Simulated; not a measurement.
Take LiCl in the rock salt structure (space group Fm-3m, No. 225; a = 5.150 Å) as the base. Axes: x, y, z lie along the cube axes.

Level of theory: DFT with PBE, PAW potentials and a 420 eV plane-wave cutoff, without spin-orbit coupling.

Now apply this change: an isotropic linear strain of −0.50 %; the atoms relax in the strained cell.

Q: Predict the stress tensor and what it implies for the stiffness.

A: Stress of the strained cell less that of the base (GPa, compression positive):
```
   0.49    0.00    0.00
   0.00    0.49    0.00
   0.00    0.00    0.49
```

Then B = −ΔP/(ΔV/V₀) with ΔV/V₀ = -0.0149 gives secant stiffness values (nonlinear terms included at this strain): B ≈ 33 GPa.

Whether these cells are dynamically stable was not tested.
